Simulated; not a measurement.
A set of cells, compared by their spacing of layers.

Cell A: WS2 (P6₃/mmc), 6 atoms in the cell; spin state with PBE: run without spin, k-point mesh 12×12×4 on the run's own vectors.
```xyz
6
Lattice="3.1543 0.0000 0.0000 -1.5771 2.7317 0.0000 0.0000 0.0000 12.1406" Properties=species:S:1:pos:R:3 pbc="T T T"
W      0.0000     1.8211     3.0351
W      1.5771     0.9106     9.1054
S      0.0000     1.8211    10.6800
S      1.5771     0.9106     4.6098
S      1.5771     0.9106     1.4605
S      0.0000     1.8211     7.5308
```

Cell B: WC2 (P6₃/mmc), 6 atoms in the cell; this is a structure built by hand that this text hasn't matched to a measured one; spin state with PBE: run without spin, k-point mesh 18×18×4 on the run's own vectors.
```
WC2
1.0
    3.25546     0.00000     0.00000
   -1.62773     2.81932     0.00000
    0.00000     0.00000     9.07816
W C
2 4
Direct
  0.33333   0.66667   0.25000
  0.66667   0.33333   0.75000
  0.33333   0.66667   0.84433
  0.66667   0.33333   0.34433
  0.66667   0.33333   0.15567
  0.33333   0.66667   0.65567
```

Computed with an electronic-structure code (plane waves, PAW), its PAW set soft_1. Each column's cells are at rest at that level. The structures are the rest points that the relaxations reached, not proven lowest. The d electrons get no Hubbard U. The meshes named are those of the closing points. For stacks the gap between the facing planes of neighbouring layers, for slabs the distance of the two top planes (atoms within 0.45 Å in height make one plane), for layered crystals the repeat.

Values (Å):

| cell | PBE+D3(BJ) | r2SCAN+D4 (own geometry) |
|---|---|---|
| A | 6.07 (repeat) | 6.27 (repeat) |
| B | 4.54 (repeat) | 4.71 (repeat) |

With PBE+D3(BJ) the value of A exceeds that of B by 1.53 Å. With r2SCAN+D4 (own geometry) the value of A exceeds that of B by 1.56 Å.

The program is an electronic-structure code.
